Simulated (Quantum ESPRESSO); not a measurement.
A self-consistent single point of zinc-blende GaN (R3m with one atom displaced, 2 atoms in the cell) with Quantum ESPRESSO.

Level of theory: PBE, SSSP 1.1.2 efficiency (PBE) pseudopotentials (plane waves; Quantum ESPRESSO 7.5).

```xyz
2
Lattice="1.5901 -0.9180 2.5966 0.0000 1.8361 2.5966 -1.5901 -0.9180 2.5966" Properties=species:S:1:pos:R:3 pbc="T T T"
Ga     0.0000     0.0000     0.0500
N      0.0000     0.0000     1.9474
```

Reference input (self-consistent single point, DFT, PBE, plane waves, SSSP 1.1.2 efficiency (PBE) pseudopotentials): ecutwfc = 70 Ry; ecutrho = 560 Ry; occupations = smearing; smearing = fermi-dirac; degauss = 0.00147 Ry; potentials = {Ga: Ga.pbe-dn-kjpaw_psl.1.0.0.UPF, N: N.pbe-n-radius_5.UPF}; K_POINTS = automatic 5 5 5 0 0 0; conv_thr = 1e-11 Ry. This run's input differs from it in these lines:

```diff
@@ -21,3 +21,3 @@
 &electrons
-  conv_thr = 1.0e-11
+  conv_thr = 7.3e-04
 /
```

Output, abridged:

```
     Self-consistent Calculation

     iteration #  1     ecut=    70.00 Ry     beta= 0.70

     total energy              =    -297.80294770 Ry
     estimated scf accuracy    <       0.55595086 Ry

     iteration #  2     ecut=    70.00 Ry     beta= 0.70

     total energy              =    -298.03941879 Ry
     estimated scf accuracy    <       0.61676321 Ry

     iteration #  3     ecut=    70.00 Ry     beta= 0.70

     total energy              =    -298.15103983 Ry
     estimated scf accuracy    <       0.01670454 Ry

   [... 8 blocks of this kind left out ...]

     iteration # 12     ecut=    70.00 Ry     beta= 0.70

     total energy              =    -298.18056547 Ry
     estimated scf accuracy    <       0.00127238 Ry

     iteration # 13     ecut=    70.00 Ry     beta= 0.70
     End of self-consistent calculation

     the Fermi energy is    10.4013 ev

!    total energy              =    -298.18068680 Ry
     estimated scf accuracy    <       0.00043758 Ry
     smearing contrib. (-TS)   =      -0.00000000 Ry
     internal energy E=F+TS    =    -298.18068680 Ry

     convergence has been achieved in  13 iterations

     Forces acting on atoms (cartesian axes, Ry/au):

     atom    1 type  1   force =     0.00000000    0.00000000   -0.02833827
     atom    2 type  2   force =     0.00000000    0.00000000    0.02833827

     Total force =     0.040076     Total SCF correction =     0.000624

          total   stress  (Ry/bohr**3)                   (kbar)     P=       88.20
   0.00045857   0.00000000   0.00000000           67.46        0.00        0.00
   0.00000000   0.00045857   0.00000000            0.00       67.46        0.00
   0.00000000   0.00000000   0.00088156            0.00        0.00      129.68

   JOB DONE.
```

The run converged in 13 iterations. Against the reference run the free energy goes up by 1.0 meV/atom, the pressure goes from 5.99 to 8.82 GPa, the largest force moves little (0.726 to 0.729 eV/Å) and the gap on the mesh hardly changes (1.728 to 1.726 eV).

The starting cell has typed, rounded lattice constants, without a prior relaxation at this level. Its lattice was rescaled by up to half a per cent. One atom was moved a little off its site on purpose. With a pressure of about 6 GPa in the tightly converged reference run, the cell is away from its equilibrium volume at this level; the rest of this run's 8.82 GPa comes from the loose SCF threshold.
